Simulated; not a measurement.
Results of PBEsol (PAW) for AlB2-type AlB₂.

Run with plane-wave cutoff 520 eV, 24×24×18 k mesh (along the axes of the cell as run), Fermi–Dirac smearing 0.05 eV, scalar-relativistic PAW data made under PBE.

Results at a series of volumes:

| V (Å³/atom) | E − E_lowest (meV/atom) |
|---|---|
| 8.131 | 8.33 |
| 8.300 | 2.02 |
| 8.469 | 0.00 |
| 8.639 | 1.89 |
| 8.808 | 7.32 |

Fit the third-order Birch–Murnaghan equation and give B0 and B′.

V0 = 8.469 Å³/atom, B0 = 184 GPa, B′ = 3.9 (fit to the energies at full precision).

Shape and atoms are relaxed at each volume.

Measured, for comparison: bulk modulus 170 ± 1 GPa (300 K, no zero-point or thermal correction, Al-deficient sample, Al0.89B2; as tabulated in Loa et al. (2002), arXiv:cond-mat/0206051). Computed less measured: bulk modulus +8 %.
